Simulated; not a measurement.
**Step by step: surface energy of the CaF2(110) slab, the mean of its two faces**

We look at the surface energy of the CaF2(110) slab, the mean of its two faces. Reaction: 8 CaF2 (fluorite) → cell A.

A: a slab of CaF2 (fluorite, Fm-3m) cut along (110), 24 atoms, rectangular cell of 5.51 × 3.90 Å (21.5 Å²), symmetry Pmmn, 13.7 Å thick under 16 Å of vacuum, in-plane vectors held at the crystal's; planes from bottom to top: CaF2 × 8; all atoms within 0.5 Å of the crystal's sites, so no reconstruction; spin state with PBE: run without spin.

Setting: static, neutral cells (PAW) whose structures rest at the PBE level. The program runs with its default PAW set. Other levels take these structures. The lattices are those relaxed with PBE, so at other levels the solids can be strained, which adds to the spread. Larger cells are relaxed from a start prepared with the learned potential CHGNet till forces fall under 0.03 eV/Å, which some starts already meet. A dispersion term (D3(BJ), or D4 for r2SCAN) was computed beside these levels and is taken off wherever the name lacks it.

Total energies of the cells in eV, at zero smearing width. They compare only within one column; the weights balance every element.

```tsv
cell	atoms	weight	PBE	LDA
A: CaF2(110) slab	24	+1	-27516.91210	-26930.22558
CaF2 (fluorite)	3	−8	-3439.81078	-3366.54087
```

PBE: (-27516.91210) − 8 × (-3439.81078) = 1.5742 eV; dividing by 2 × 21.476 Å² and converting at 16.022 J/m² per eV/Å² gives 0.59 J/m².

LDA: (-26930.22558) − 8 × (-3366.54087) = 2.1014 eV; dividing by 2 × 21.476 Å² and converting at 16.022 J/m² per eV/Å² gives 0.78 J/m².
